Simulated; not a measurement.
# (MgO)13/(ZnO)5 rock salt (001) superlattice on MgO (ZnO held in this type, which need not be the stable form)

A (001) superlattice of 13 layers of MgO and 5 of ZnO (both in the rock salt type), in-plane lattice that of MgO; the cell holds Mg13O18Zn5 (ZnO held in this type, which need not be the stable form). Offsets are the edge of ZnO less that of MgO.

Values marked by level come from PBE (plane waves to 420 eV, PAW); HSE06 (plane waves to 420 eV, PAW). Geometries and values that name no level are of the first. No spin–orbit coupling; PBE gaps are too small against experiment. Its k-point mesh 8×8×1, Fermi–Dirac width 0.01 eV. HSE06 ran on meshes of its own (7×7×5); its edges and gaps are taken over the mesh and over extra points off it, mostly where PBE has its edges.

```
Property                                                                                Value
----------------------------------------------------------------------  ---------------------
period                                                                                38.72 Å
in-plane lattice vector                                                               3.008 Å
strain of bulk ZnO held on this lattice, in plane and along the normal  -1.76 %, then +2.43 %
PBE gap of the superlattice over the mesh and listed points off it                    1.37 eV
valence offset, ZnO less MgO (PBE)                                                   +0.81 eV
valence offset, ZnO less MgO (HSE06 edges on the PBE line-up)                        +0.75 eV
```

```xyz
36
Lattice="3.0078 0.0000 0.0000 0.0000 3.0078 0.0000 0.0000 0.0000 38.7204" Properties=species:S:1:pos:R:3 pbc="T T T"
Mg     0.0000     0.0000     0.0112
O      1.5039     1.5039     0.0364
Mg     1.5039     1.5039     2.1594
O      0.0000     0.0000     2.1551
Mg     0.0000     0.0000     4.2838
O      1.5039     1.5039     4.2849
Mg     1.5039     1.5039     6.4117
O      0.0000     0.0000     6.4113
Mg     0.0000     0.0000     8.5386
O      1.5039     1.5039     8.5387
Mg     1.5039     1.5039    10.6659
O      0.0000     0.0000    10.6658
Mg     0.0000     0.0000    12.7931
O      1.5039     1.5039    12.7931
Mg     1.5039     1.5039    14.9203
O      0.0000     0.0000    14.9204
Mg     0.0000     0.0000    17.0476
O      1.5039     1.5039    17.0475
Mg     1.5039     1.5039    19.1745
O      0.0000     0.0000    19.1748
Mg     0.0000     0.0000    21.3024
O      1.5039     1.5039    21.3012
Mg     1.5039     1.5039    23.4268
O      0.0000     0.0000    23.4311
Mg     0.0000     0.0000    25.5750
O      1.5039     1.5039    25.5498
Zn     1.5039     1.5039    27.7357
O      0.0000     0.0000    27.7198
Zn     0.0000     0.0000    29.9348
O      1.5039     1.5039    29.9372
Zn     1.5039     1.5039    32.1533
O      0.0000     0.0000    32.1533
Zn     0.0000     0.0000    34.3719
O      1.5039     1.5039    34.3694
Zn     1.5039     1.5039    36.5709
O      0.0000     0.0000    36.5868
```
